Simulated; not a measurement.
zincblende CdTe (F-43m) under uniaxial stress along [110]

Cell and atoms are relaxed with PBEsol to each stress (compression positive); bands and masses by PBE with spin-orbit coupling, rigid bands (plane waves, PAW). Strains are changes of length against the unloaded cell.

```cif
data_CdTe
_chemical_formula_sum 'Cd1 Te1'
_space_group_name_H-M_alt 'P 1'
_space_group_IT_number 1
_cell_length_a 4.58863
_cell_length_b 4.58863
_cell_length_c 4.58863
_cell_angle_alpha 60.000
_cell_angle_beta 60.000
_cell_angle_gamma 60.000
loop_
_space_group_symop_operation_xyz
  'x, y, z'
loop_
_atom_site_label
_atom_site_type_symbol
_atom_site_fract_x
_atom_site_fract_y
_atom_site_fract_z
_atom_site_occupancy
Cd1 Cd 0.00000 0.00000 0.00000 1
Te1 Te 0.25000 0.25000 0.25000 1
```

```tsv
stress (GPa)	strain [110] (%)	strain [1−10] (%)	strain [00−1] (%)	gap (eV)	mean mₑ*
-3.50	10.55	0.43	-8.04	0.328	0.084
-2.50	6.95	0.15	-5.03	0.339	-
-1.50	3.96	0.02	-2.75	0.388	0.064
-0.50	1.27	0.00	-0.87	0.456	0.064
0	0	0	0	0.492	0.064
0.50	-1.23	0.01	0.82	0.477	0.065
1.50	-3.58	0.08	2.31	0.422	0.066
```

[110] is the direction of the load. Masses are conductivity masses at 300 K in electron masses, harmonic means over x, y and z.

**Question.** From the two loads next to zero, find the Young modulus and the ratio of transverse to axial strain, taking [1−10].

**Answer.** Between -0.50 and 0.50 GPa the strain along [110] changes by -2.50 % and that along [1−10] by 0.01 %. The modulus is 1.00/0.0250 = 40 GPa and the ratio of the strains 0.00 (PBEsol, atoms relaxed).

**Question.** Is the response still linear at the largest tension?

**Answer.** The modulus predicts 8.75 % at -3.50 GPa; the table has 10.55 %, so the crystal is softer there.

**Question.** How fast does the gap move on either side of zero load?

**Answer.** Under tension, (0.388 − 0.492) eV over -1.50 GPa = 69 meV/GPa, or about -2.6 eV per unit strain; under compression, (0.422 − 0.492) eV over 1.50 GPa = -47 meV/GPa, or about 2.0 eV per unit strain. The two slopes part by 116 meV/GPa; gaps are resolved to about 0.01 eV, which allows 13 meV/GPa, so they differ, even in sign: the gap has a turning point near zero load.

Masses are those of dilute carriers in rigid bands with one relaxation time, without polarons. Third decimals of gaps are kept for the arithmetic. Every relaxation keeps the zincblende phase (space group Imm2 under this load), so a transition, a distortion that breaks the symmetry or fracture can't show.
